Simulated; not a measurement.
monolayer SnO under biaxial strain: band gap by PBE, rigid bands (plane waves, PAW, scalar-relativistic). The unloaded cell, whose axes the loads refer to:

```
SnO
1.0
    3.84875     0.00000     0.00000
    0.00000     3.84875     0.00000
    0.00000     0.00000    18.22537
Sn O
2 2
Direct
  0.50000   0.00000   0.56448
  0.00000   0.50000   0.43552
  0.00000   0.00000   0.50000
  0.50000   0.50000   0.50000
```

| biaxial strain (%) | band gap (eV) |
|---|---|
| -3 | 3.07 |
| -2 | 3.06 |
| -1 | 3.05 |
| 0 | ? |
| 1 | 2.90 |
| 2 | 2.75 |
| 3 | 2.60 |
| 5 | 2.33 |

Question: Fit a straight line to band gap against the load over the rows given, and predict the row at 0 %.

Answer: The means are x̄ = 0.714 % and ȳ = 2.8229; Σ(x − x̄)(y − ȳ) = -4.644 and Σ(x − x̄)² = 49.43, so the slope is -94.0 meV per % of strain, and the rows given lie within about 0.1 eV of the line. At 0 % the line gives 2.89 eV; the calculation gives 3.03 eV, 4.6 % from it, so the trend bends or changes character over this range.

Spin-orbit coupling is left out. Gaps are resolved to about 0.01 eV. The structure type is held at every load. Geometry: cell and atoms relaxed with PBE.
